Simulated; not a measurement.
System: antifluorite K2O. Method: HSE06-D3(BJ) (plane waves, PAW).

Settings: plane-wave cutoff 460 eV, 8×8×8 k mesh, Fermi–Dirac smearing 0.01 eV, scalar-relativistic PAW data made under PBE.

Cell (relaxed at this level):

K2O is taken in the cubic space group Fm-3m (No. 225), the anti-fluorite structure, Pearson symbol cF12. Lattice parameters: a = b = c = 6.2382 Å, α = β = γ = 90.00°. K on 8c is surrounded by 4 O at 2.701 Å (tetrahedral). O on 4a is coordinated by 8 K at 2.701 Å (cubic). (Neighbours: up to the widest gap in distance over summed covalent radii, below 1.35, at either atom; cation-cation and far metal-metal contacts left out.)
(The calculation used a cell of 3 atoms; values per cell refer to that cell.)

Task: What does this level give for the bulk modulus B0, band gap, smallest direct gap on the k points sampled and pressure derivative B′ of the bulk modulus?

Result: 
bulk modulus B0: 36.9 GPa
band gap: 3.40 eV (on the SCF k mesh) (indirect)
smallest direct gap on the k points sampled: 4.01 eV
pressure derivative B′ of the bulk modulus: 4.4

Static lattice: no zero-point or thermal effects.
